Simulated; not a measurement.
The reference is InP in the wurtzite structure (space group P6_3mc, No. 186; a = 4.207 Å, c = 6.903 Å; a model cell, its experimental status unchecked). Axes: x lies along a and z along c of the hexagonal cell.

Calculations: PBE, no SOC, earlier PAW set.

For the base:

Band gap: 0.50 eV
Valence-band top at Γ: 0.00, 0.00, -0.10 eV

One thing is altered: a free-standing slab of 3 layers (12 atoms, 4 a layer) is cut normal to the y axis, with 15 Å of vacuum and the in-plane cell held at bulk.

Task: Estimate the effect on the band gap.

Result: The band gap rises by 0.47 eV (0.50 eV → 0.97 eV).

Task: What happens to the valence-band top at Γ?

Result: The valence-band top at Γ (three highest levels, from the VBM) changes from 0.00, 0.00, -0.10 eV to 0.00, -0.25, -0.28 eV.

Semilocal Kohn–Sham gaps tend to fall short of experiment. Stability against distortions was not tested. This is not the structure that InP has at room temperature and ambient pressure.
